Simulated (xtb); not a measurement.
xtb 6.7.1, GFN1-xTB: Mo(NtBu)2(Me)2 (CC(C)(C)[N]=[Mo]([CH3])([CH3])=[N]C(C)(C)C), 37 atoms. The geometry is a generated start, not checked to be a minimum at this level.

```
Quantity                                                                                                       Result
------------------------  -------------------------------------------------------------------------------------------
method                                                                                                       GFN1-xTB
--acc                                                                                                     1 (default)
--etemp (K)                                                                                             300 (default)
detailed input (--input)  none: ANC optimiser, Lindh (1995) Hessian, microcycle=20, maxdispl=1.0, hlow=0.01 (default)
basis functions                                                                                                   106
valence electrons                                                                                                  80
```

Charge 0 and multiplicity 1 are set for this test and not shown to be the ground state.

The structure is relaxed from this start with --opt LEVEL for the levels crude, sloppy, loose, lax, normal, tight, vtight, extreme, once each. Up to the end of the extreme run atoms move by at most 0.87 Å along an axis.

Question: What is the loosest level that ends within 5 meV of the extreme run, and how many cycles does it take?

Answer: tight: 57 cycles against 94, ending 0.32 meV above.

```
level    cycles  energy above the extreme run (meV)  gradient norm (eV/Å)
-------  ------  ----------------------------------  --------------------
crude         3                                  13                  0.17
sloppy        4                                  12                  0.13
loose         5                                  11                  0.17
lax           9                                 7.6                 0.051
normal       14                                 6.5                 0.022
tight        57                                0.32                 0.011
vtight       77                               0.060                0.0034
extreme      94                                   —                0.0022
```
